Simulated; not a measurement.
Step 5 of the relaxation of F on an O site in alpha quartz (the F atom fills the O vacancy and bridges two Si), charge +1: positions (Å) and forces (eV/Å). Method: PBE, PAW (plane waves to 420 eV). 2×2×2 Γ-centred k-points, no spin polarisation. The relaxation began from host sites, with small random moves and F off centre in the vacancy. Other starts of this defect can end lower.

```
72
Lattice="10.0423 0.0000 0.0000 -5.0211 8.6968 0.0000 0.0000 0.0000 11.0190" Properties=species:S:1:pos:R:3:forces:R:3 pbc="T T T"
Si    -1.2062     1.9779     1.7144    0.1639   -0.0941    0.0539
Si     2.4050    -0.0271     3.6620   -0.0349    0.0380   -0.0386
Si     1.3566     2.3149    -0.0236   -0.0913   -0.0666    0.1595
O      0.2838     1.8723     1.1684   -0.0124    0.0409   -0.0324
O      1.4297     1.0551     4.3881    0.0079   -0.0109    0.0146
O      0.8099     3.5668     4.7509   -0.0360    0.0141   -0.0264
O      3.3198     0.6928     2.5254    0.0042   -0.0091    0.0107
O      2.7763     2.5781     0.7039    0.0402   -0.0045    0.0060
Si    -1.2039     2.0587     7.3551    0.0182    0.0056   -0.0164
Si     2.3745    -0.0032     9.1946   -0.0043    0.0586    0.0323
Si     1.3219     2.2064     5.5243    0.0197    0.0299   -0.0538
O     -1.0742     3.2176     8.4905   -0.0094    0.0010   -0.0094
O      0.2390     1.7898     6.6505   -0.0189   -0.0118    0.0303
O      1.4237     1.1133     9.9136    0.0291   -0.0346   -0.0616
O      0.8239     3.6808    10.3159   -0.0232    0.0557   -0.0593
O      3.3128     0.6948     8.0618    0.0115    0.0085   -0.0123
O      2.7548     2.5312     6.2030   -0.0050    0.0048    0.0079
Si    -3.6882     6.3870     1.8309   -0.0537    0.0714   -0.0127
Si    -0.0204     4.4671     3.7419    0.1930   -0.0597   -0.0471
Si    -1.2018     6.6207    -0.0160    0.0223    0.0270    0.0141
O     -3.5588     7.5476     2.9661    0.0063   -0.0204   -0.0001
O     -2.2462     6.1113     1.1283    0.0162   -0.0121   -0.0035
O     -1.0849     5.4384     4.4181   -0.0400    0.0285    0.0262
O     -1.6414     8.0008     4.7824    0.0201   -0.0362    0.0253
O      0.8335     5.0782     2.5404   -0.0494   -0.0277    0.0132
O      0.2448     6.8970     0.6839   -0.0356    0.0115   -0.0408
Si    -3.7084     6.4269     7.3586    0.0003    0.0098    0.0002
Si    -0.1241     4.3509     9.1632    0.0373   -0.0275    0.0626
Si    -1.1866     6.6487     5.5468   -0.0102    0.0587    0.0094
O     -3.6079     7.5846     8.4993   -0.0095   -0.0203   -0.0147
O     -2.2497     6.1834     6.6734   -0.0031   -0.0066    0.0009
O     -1.0710     5.4703     9.8614   -0.0059   -0.0074   -0.0107
O     -1.7013     8.0102    10.3296   -0.0037   -0.0106   -0.0063
O      0.8227     5.0160     8.0208    0.0085    0.0141   -0.0151
O      0.2796     6.8833     6.1990   -0.0044   -0.0101   -0.0024
Si     3.8286     2.0776     1.8483   -0.0480    0.0130   -0.0275
Si     7.4026     0.0071     3.7227    0.0149   -0.0480   -0.1189
Si     6.2939     2.2773    -0.0226    0.0205   -0.0177    0.0350
O      3.9472     3.2307     2.9881    0.0228    0.0089    0.0088
O      5.2727     1.8057     1.1465    0.0176    0.0014   -0.0096
O      6.4370     1.1131     4.3952   -0.0204    0.0403    0.0390
O      5.8583     3.6589     4.8146    0.0077    0.0151    0.0030
O      8.3995     0.7677     2.6436   -0.0046    0.0098    0.0115
O      7.7604     2.5568     0.6976   -0.0722    0.0451   -0.0527
Si     3.8149     2.0720     7.3583   -0.0092   -0.0397   -0.0137
Si     7.4173    -0.0120     9.1913   -0.0012    0.0026    0.0075
Si     6.3245     2.2803     5.5355   -0.0255   -0.0530   -0.0079
O      3.9279     3.2449     8.4799    0.0018    0.0168    0.0063
O      5.2631     1.8033     6.6692   -0.0042    0.0124    0.0075
O      6.4588     1.1047     9.8918    0.0041   -0.0090   -0.0165
O      5.8324     3.6641    10.3081   -0.0052    0.0120   -0.0150
O      8.3504     0.6757     8.0510   -0.0071   -0.0074    0.0086
O      7.7840     2.5351     6.2060    0.0181    0.0061    0.0151
Si     1.3373     6.4621     1.7914    0.0110   -0.0388    0.0991
Si     4.9138     4.3437     3.6776   -0.0761    0.0062    0.0130
Si     3.8460     6.6282    -0.0132   -0.0159    0.0033    0.0718
O      1.4734     7.6226     2.9228    0.0021    0.0188    0.0066
O      2.7672     6.1380     1.1130    0.0313    0.0078   -0.0389
O      3.9625     5.4708     4.3646    0.0162   -0.0058    0.0085
O      3.3305     8.0011     4.8250    0.0188   -0.0276    0.0450
O      5.8753     5.0019     2.5373    0.0030   -0.0088   -0.0043
O      5.2790     6.8811     0.7097    0.0137   -0.0126    0.0046
Si     1.3371     6.4057     7.3528   -0.0024   -0.0191   -0.0121
Si     4.8962     4.3579     9.1623   -0.0140   -0.0077    0.0276
Si     3.8423     6.6156     5.5177   -0.0233    0.0253   -0.0590
O      1.4559     7.5522     8.5020    0.0013    0.0047   -0.0004
O      2.7734     6.1301     6.6448   -0.0028   -0.0061    0.0160
O      3.9569     5.4884     9.8561    0.0029   -0.0128   -0.0303
O      3.3464     8.0357    10.3518   -0.0092    0.0096   -0.0256
O      5.8570     5.0276     8.0339    0.0053    0.0044   -0.0070
O      5.2829     6.8987     6.2084    0.0152   -0.0010    0.0121
F     -1.0636     3.3176     2.9027   -0.0347    0.0436   -0.0106
```

The cell's energy here lies 0.003 eV above the relaxed end, reached after 7 steps.
